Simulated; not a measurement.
Gap of rock salt CdSe, (001) cell, strained to YAs (CdSe held in this type, which need not be the stable form; held in plane at the lattice of YAs), on one geometry relaxed at PBE.

Methods: r2SCAN (plane waves to 500 eV, PAW); HSE06 (plane waves to 420 eV, PAW). Geometries and values that name no level are of the first. Spin–orbit coupling is left out. Its k-point mesh 8×8×6, Fermi–Dirac width 0.01 eV. HSE06 ran on meshes of its own (5×5×4); its edges and gaps are taken over the mesh and over extra points off it, mostly where PBE has its edges.

| level | gap (eV) |
|---|---|
| r2SCAN | … |
| HSE06 | 0.25 |

Problem. Some entries are withheld; supply them.

Solution. 
- r2SCAN, gap (eV): 0.00
